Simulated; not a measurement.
Cell and atoms of amorphous Se$_{56}$: The frame is taken from the quench, at a set temperature of 300 K (mean kinetic temperature of the stretch 303 K), run with the CHGNet potential and a short-range wall. The volume is set by the preparation, not predicted. It is a model cell: composition and starting density were chosen by hand, and all elements were melted together. Levels lie close to the Fermi energy in this frame, and no moments were tried. The stretch lasted under a few ps.

```
CELL_PARAMETERS angstrom
     11.92814     0.00000     0.00000
      0.00000    11.92814     0.00000
      0.00000     0.00000    11.92814
ATOMIC_POSITIONS crystal
  Se 0.32595 0.12168 0.76586
  Se 0.92156 0.90580 0.32841
  Se 0.79637 0.85489 0.71860
  Se 0.90966 0.43809 0.32677
  Se 0.89621 0.38887 0.61309
  Se 0.49244 0.56353 0.88080
  Se 0.12045 0.62310 0.59066
  Se 0.50484 0.75905 0.53793
  Se 0.29878 0.92209 0.24080
  Se 0.86706 0.77411 0.08543
  Se 0.54035 0.12638 0.26152
  Se 0.18825 0.96992 0.08383
  Se 0.95512 0.83886 0.51719
  Se 0.61713 0.36033 0.29228
  Se 0.68848 0.37445 0.77246
  Se 0.55463 0.71452 0.05126
  Se 0.76855 0.57474 0.25699
  Se 0.11513 0.67597 0.32882
  Se 0.19046 0.19653 0.99539
  Se 0.42643 0.18333 0.41420
  Se 0.26852 0.56058 0.26274
  Se 0.13143 0.05100 0.73314
  Se 0.02161 0.00949 0.45992
  Se 0.77329 0.03621 0.09242
  Se 0.31930 0.45760 0.84809
  Se 0.17746 0.39813 0.36707
  Se 0.28359 0.95324 0.66360
  Se 0.90888 0.64897 0.92811
  Se 0.51238 0.11077 0.58069
  Se 0.87621 0.92672 0.95606
  Se 0.96652 0.24135 0.11608
  Se 0.32660 0.33158 0.25058
  Se 0.11305 0.61482 0.92394
  Se 0.50623 0.20474 0.07381
  Se 0.03087 0.36029 0.75462
  Se 0.25862 0.36812 0.04950
  Se 0.28415 0.51972 0.56130
  Se 0.51225 0.77103 0.82456
  Se 0.87443 0.22882 0.94100
  Se 0.57131 0.02064 0.05625
  Se 0.53621 0.84325 0.36269
  Se 0.32679 0.63380 0.72443
  Se 0.65236 0.01236 0.77687
  Se 0.20556 0.09280 0.25752
  Se 0.05022 0.78561 0.84544
  Se 0.79381 0.26815 0.34720
  Se 0.68553 0.74038 0.43981
  Se 0.62189 0.27692 0.54710
  Se 0.18205 0.79456 0.45935
  Se 0.53919 0.42622 0.64108
  Se 0.75006 0.00637 0.60365
  Se 0.90762 0.40634 0.00618
  Se 0.63606 0.41749 0.95773
  Se 0.01167 0.22873 0.59386
  Se 0.71429 0.48246 0.42832
  Se 0.38862 0.78418 0.96715
```

All values below come from PBE, scalar-relativistic without spin-orbit coupling, PAW (unnamed code default set, large-core Se) (plane waves to 420 eV). Sampling: one k-point at (1/4, 1/4, 1/4); Fermi-Dirac width 0.05 eV; no spin polarisation. One k-point is coarse where levels lie close to the Fermi energy, as here: forces can move by some tenths of an eV/Å on a denser mesh.

Task: What static pressure (without the ions' kinetic part) does the frame have on this sampling and cutoff?

Result: 3.21 GPa

Task: What forces act on the atoms?

Result: 
```csv
atom,Fx,Fy,Fz
Se1,-0.55,0.00,0.15
Se2,-0.57,-0.34,-1.01
Se3,0.52,0.10,-0.38
Se4,1.14,-0.40,-0.50
Se5,-0.54,0.94,-0.24
Se6,0.93,-1.04,-0.30
Se7,-0.09,0.03,-0.25
Se8,-0.24,-0.12,0.70
Se9,0.44,-0.73,0.62
Se10,0.04,-0.70,-0.03
Se11,-0.03,-0.31,0.72
Se12,-0.59,-0.08,0.10
Se13,-1.62,-1.25,1.29
Se14,0.35,-0.52,-0.03
Se15,0.10,-0.20,0.37
Se16,0.24,0.44,1.34
Se17,0.59,0.97,-0.39
Se18,-0.13,-0.03,-1.84
Se19,0.03,0.24,-0.88
Se20,-1.59,-0.05,0.03
Se21,-0.93,-0.14,0.59
Se22,-0.71,0.54,0.46
Se23,1.12,1.92,0.06
Se24,-0.04,-0.36,0.17
Se25,-0.78,-0.24,0.17
Se26,0.42,0.13,-0.15
Se27,1.06,-0.82,-0.42
Se28,-0.41,-1.00,0.79
Se29,0.08,-0.32,0.36
Se30,0.03,0.70,0.29
Se31,0.32,-0.05,0.29
Se32,0.60,-0.23,-0.12
Se33,-0.23,-0.63,0.24
Se34,-0.04,0.32,-0.22
Se35,0.34,-0.06,0.02
Se36,-0.05,0.33,-0.13
Se37,-0.35,-0.10,0.01
Se38,0.67,0.92,-1.88
Se39,-0.49,-1.39,-0.53
Se40,0.30,-1.00,-1.01
Se41,-0.30,0.69,-0.86
Se42,0.38,-0.15,-0.10
Se43,-0.42,0.16,0.23
Se44,-0.15,0.11,-0.03
Se45,0.50,1.49,-1.03
Se46,-0.05,-0.83,-0.93
Se47,0.00,-0.40,-0.10
Se48,0.76,-0.50,0.27
Se49,1.53,0.14,0.54
Se50,-0.01,0.56,0.61
Se51,0.00,-0.11,-0.06
Se52,0.48,1.76,0.47
Se53,-0.30,0.07,0.02
Se54,0.49,-0.56,0.32
Se55,-1.33,1.41,0.89
Se56,-0.92,0.70,1.28
```
(forces in eV/Å)
